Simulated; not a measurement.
The reference is SrO in the rock salt structure (space group Fm-3m, No. 225; a = 5.195 Å). Axes: x, y, z lie along the cube axes.

Level of theory: plane-wave PAW DFT at the PBE level (unnamed code 420 eV), no spin-orbit coupling.

Strains are applied to the cell and any free atomic positions relax.

One change was made to it. Results:

The energy grows by 1.5 meV/atom; the shortest interatomic distance is still 2.597 Å.

Q: Which change produced these results?
(A) tensor shear ε_xy = +2.00 %
(B) tensor shear ε_xy = +1.14 %
(C) tensor shear ε_xy = +1.71 %

A: B, tensor shear ε_xy = +1.14 %. For comparison, the energy relative to the base in the other runs: tensor shear ε_xy = +1.71 % gives +3.5 meV/atom; tensor shear ε_xy = +2.00 % gives +4.8 meV/atom.

Whether these cells are dynamically stable was not tested.
